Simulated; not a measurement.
Consider the energy change from cell B to cell A (net 1 In added, other atoms rearranged, in a slab cell with 16 atoms a plane). Reaction: cell B + In (I4/mmm) → cell A. The sign is products less reactants.

Cell A: a slab of Al (fcc, Fm-3m) cut along (111), 66 atoms, hexagonal cell of 11.43 Å (113.1 Å²), symmetry Cm within 0.02 Å, 9.4 Å thick under 16 Å of vacuum, in-plane vectors held at the crystal's; planes from bottom to top: Al16 × 4 | InCl, its two faces unlike (dipole correction applied); added, foreign or displaced atoms, above the top plane: In bound to 3 Al at 2.93–2.98 Å; Cl bound to 2 Al at 2.51 Å; spin state with PBE: run without spin, k-point mesh 4×4×1.
```
CELL_PARAMETERS angstrom
     11.42845     0.00000     0.00000
      5.71423     9.89733     0.00000
      0.00000     0.00000    25.39288
ATOMIC_POSITIONS crystal
  Al 0.00089 0.99908 0.31551
  Al 0.25142 0.99962 0.31664
  Al 0.50187 0.99907 0.31612
  Al 0.75191 0.99921 0.31427
  Al 0.00167 0.24916 0.31614
  Al 0.25142 0.24896 0.31664
  Al 0.50182 0.24857 0.31650
  Al 0.75116 0.24901 0.31516
  Al 0.00089 0.50003 0.31551
  Al 0.25152 0.49990 0.31574
  Al 0.50150 0.49925 0.31465
  Al 0.75116 0.49983 0.31516
  Al 0.00064 0.74968 0.31443
  Al 0.25152 0.74859 0.31574
  Al 0.50182 0.74961 0.31650
  Al 0.75191 0.74888 0.31427
  Al 0.08401 0.08288 0.40834
  Al 0.33506 0.08247 0.40828
  Al 0.58598 0.08080 0.40819
  Al 0.83396 0.08290 0.40678
  Al 0.08401 0.33311 0.40834
  Al 0.33492 0.33292 0.40818
  Al 0.58574 0.33204 0.40764
  Al 0.83404 0.33298 0.40763
  Al 0.08364 0.58336 0.40691
  Al 0.33681 0.58159 0.40692
  Al 0.58574 0.58222 0.40764
  Al 0.83396 0.58314 0.40678
  Al 0.08364 0.83300 0.40691
  Al 0.33492 0.83216 0.40818
  Al 0.58598 0.83322 0.40819
  Al 0.83340 0.83330 0.40613
  Al 0.91617 0.16653 0.49817
  Al 0.16557 0.16721 0.49820
  Al 0.41819 0.16670 0.49769
  Al 0.66892 0.16473 0.49776
  Al 0.91617 0.41731 0.49817
  Al 0.16651 0.41866 0.49760
  Al 0.41940 0.41582 0.49747
  Al 0.66818 0.41591 0.49797
  Al 0.91560 0.66763 0.49664
  Al 0.16944 0.66528 0.49598
  Al 0.41940 0.66479 0.49747
  Al 0.66892 0.66635 0.49776
  Al 0.91560 0.91677 0.49664
  Al 0.16651 0.91483 0.49760
  Al 0.41819 0.91511 0.49769
  Al 0.67288 0.91356 0.50119
  Al 0.99792 0.99815 0.58909
  Al 0.24561 0.99554 0.58870
  Al 0.49801 0.00100 0.58739
  Al 0.75046 0.00060 0.59519
  Al 0.99987 0.25007 0.59093
  Al 0.24561 0.25885 0.58870
  Al 0.50215 0.24857 0.59014
  Al 0.75103 0.24881 0.59050
  Al 0.99792 0.50392 0.58909
  Al 0.25417 0.49959 0.58883
  Al 0.50323 0.49838 0.58966
  Al 0.75103 0.50016 0.59050
  Al 0.00829 0.74586 0.58517
  Al 0.25417 0.74624 0.58883
  Al 0.50215 0.74928 0.59014
  Al 0.75046 0.74894 0.59519
  In 0.32391 0.08804 0.68302
  Cl 0.76610 0.86695 0.67576
```

Cell B: a slab of Al (fcc, Fm-3m) cut along (111), 65 atoms, hexagonal cell of 11.43 Å (113.1 Å²), symmetry P3m1 within 0.02 Å, 9.1 Å thick under 16 Å of vacuum, in-plane vectors held at the crystal's; planes from bottom to top: Al16 × 4 | Cl, its two faces unlike (dipole correction applied); added, foreign or displaced atoms, above the top plane: Cl bound to 3 Al at 2.65 Å; spin state with PBE: run without spin, k-point mesh 4×4×1.
```yaml
crystal:
  lattice:
    - [11.42845, 0.00000, 0.00000]
    - [5.71423, 9.89733, 0.00000]
    - [0.00000, 0.00000, 24.84416]
  atoms:
    - { symbol: Al, position: [0.00007, 0.00007, 0.32136] }
    - { symbol: Al, position: [0.24987, 0.00007, 0.32136] }
    - { symbol: Al, position: [0.49961, 0.00004, 0.32292] }
    - { symbol: Al, position: [0.75036, 0.00004, 0.32292] }
    - { symbol: Al, position: [0.00007, 0.24987, 0.32136] }
    - { symbol: Al, position: [0.24993, 0.24993, 0.32219] }
    - { symbol: Al, position: [0.49980, 0.25040, 0.32264] }
    - { symbol: Al, position: [0.75014, 0.24993, 0.32219] }
    - { symbol: Al, position: [0.00004, 0.49961, 0.32292] }
    - { symbol: Al, position: [0.25040, 0.49980, 0.32264] }
    - { symbol: Al, position: [0.49980, 0.49980, 0.32264] }
    - { symbol: Al, position: [0.75036, 0.49961, 0.32292] }
    - { symbol: Al, position: [0.00004, 0.75036, 0.32292] }
    - { symbol: Al, position: [0.24993, 0.75014, 0.32219] }
    - { symbol: Al, position: [0.49961, 0.75036, 0.32292] }
    - { symbol: Al, position: [0.75000, 0.75000, 0.32228] }
    - { symbol: Al, position: [0.08333, 0.08333, 0.41565] }
    - { symbol: Al, position: [0.33228, 0.08374, 0.41627] }
    - { symbol: Al, position: [0.58341, 0.08317, 0.41694] }
    - { symbol: Al, position: [0.83398, 0.08374, 0.41627] }
    - { symbol: Al, position: [0.08374, 0.33228, 0.41627] }
    - { symbol: Al, position: [0.33316, 0.33316, 0.41678] }
    - { symbol: Al, position: [0.58367, 0.33316, 0.41678] }
    - { symbol: Al, position: [0.83398, 0.33228, 0.41627] }
    - { symbol: Al, position: [0.08317, 0.58341, 0.41694] }
    - { symbol: Al, position: [0.33316, 0.58367, 0.41678] }
    - { symbol: Al, position: [0.58341, 0.58341, 0.41694] }
    - { symbol: Al, position: [0.83328, 0.58345, 0.41683] }
    - { symbol: Al, position: [0.08374, 0.83398, 0.41627] }
    - { symbol: Al, position: [0.33228, 0.83398, 0.41627] }
    - { symbol: Al, position: [0.58345, 0.83328, 0.41683] }
    - { symbol: Al, position: [0.83328, 0.83328, 0.41683] }
    - { symbol: Al, position: [0.91896, 0.16552, 0.50937] }
    - { symbol: Al, position: [0.16552, 0.16552, 0.50937] }
    - { symbol: Al, position: [0.41642, 0.16629, 0.50894] }
    - { symbol: Al, position: [0.66729, 0.16629, 0.50894] }
    - { symbol: Al, position: [0.91687, 0.41625, 0.50821] }
    - { symbol: Al, position: [0.16629, 0.41642, 0.50894] }
    - { symbol: Al, position: [0.41667, 0.41667, 0.50894] }
    - { symbol: Al, position: [0.66729, 0.41642, 0.50894] }
    - { symbol: Al, position: [0.91643, 0.66678, 0.50901] }
    - { symbol: Al, position: [0.16629, 0.66729, 0.50894] }
    - { symbol: Al, position: [0.41642, 0.66729, 0.50894] }
    - { symbol: Al, position: [0.66678, 0.66678, 0.50901] }
    - { symbol: Al, position: [0.91687, 0.91687, 0.50821] }
    - { symbol: Al, position: [0.16552, 0.91896, 0.50937] }
    - { symbol: Al, position: [0.41625, 0.91687, 0.50821] }
    - { symbol: Al, position: [0.66678, 0.91643, 0.50901] }
    - { symbol: Al, position: [0.99740, 0.99740, 0.60384] }
    - { symbol: Al, position: [0.25520, 0.99740, 0.60384] }
    - { symbol: Al, position: [0.50058, 0.99983, 0.60316] }
    - { symbol: Al, position: [0.74959, 0.99983, 0.60316] }
    - { symbol: Al, position: [0.99740, 0.25520, 0.60384] }
    - { symbol: Al, position: [0.25038, 0.25038, 0.60208] }
    - { symbol: Al, position: [0.50011, 0.24978, 0.60314] }
    - { symbol: Al, position: [0.74924, 0.25038, 0.60208] }
    - { symbol: Al, position: [0.99983, 0.50058, 0.60316] }
    - { symbol: Al, position: [0.24978, 0.50011, 0.60314] }
    - { symbol: Al, position: [0.50011, 0.50011, 0.60314] }
    - { symbol: Al, position: [0.74959, 0.50058, 0.60316] }
    - { symbol: Al, position: [0.99983, 0.74959, 0.60316] }
    - { symbol: Al, position: [0.25038, 0.74924, 0.60208] }
    - { symbol: Al, position: [0.50058, 0.74959, 0.60316] }
    - { symbol: Al, position: [0.75000, 0.75000, 0.60301] }
    - { symbol: Cl, position: [0.08333, 0.08333, 0.68577] }
```

Reference: In (I4/mmm), 1 atom in the cell, k-point mesh 24×24×24 on the run's own vectors. Conventional cell: a = b = 3.418 Å, c = 4.712 Å, α = β = γ = 90.00°. This cell is compressed along c relative to fcc (c/a below √2), whereas real indium is elongated (c/a above √2), so the reference is a nearby tetragonal form and not indium's observed structure.

All numbers come from an electronic-structure code, plane waves with PAW, its PAW set soft_1, cutoff 420 eV, 500 eV for r2SCAN. The structures are at rest with PBE, within the held lattices; other levels are single points on them. Neutral cells; Fermi-Dirac smearing of at most 0.10 eV in the solids, energies taken to zero width. The lattices are those relaxed with PBE, so at other levels the solids can be strained, which adds to the spread. Larger cells are relaxed from a start prepared with the learned potential CHGNet, on a coarser mesh till forces fall under 0.03 eV/Å, which some starts already meet. A dispersion term (D3(BJ), or D4 for r2SCAN) was computed beside these levels and is taken off wherever the name lacks it. Space groups of crystals are read within 0.01 Å. Static lattices, no vibrational contributions. The structures are the rest points that the relaxations reached, not proven lowest. Spin-orbit coupling is left out. No correction for cell size. Cell A has symmetry Cm within 0.02 Å and got no random move, so less symmetric positions, which may lie lower, weren't tried. Cell B has symmetry P3m1 within 0.02 Å and got no random move, so less symmetric positions, which may lie lower, weren't tried.

**Question.** Predict the value from r2SCAN.

**Answer.** 0.09 eV, for cell B + In (I4/mmm) → cell A.

**Question.** How does the value move with the functional?

**Answer.** 
| Method | value (eV) | less r2SCAN |
|---|---|---|
| PBE | 0.10 | 0.01 |

The levels shown span only 0.01 eV, too little to tell them apart.
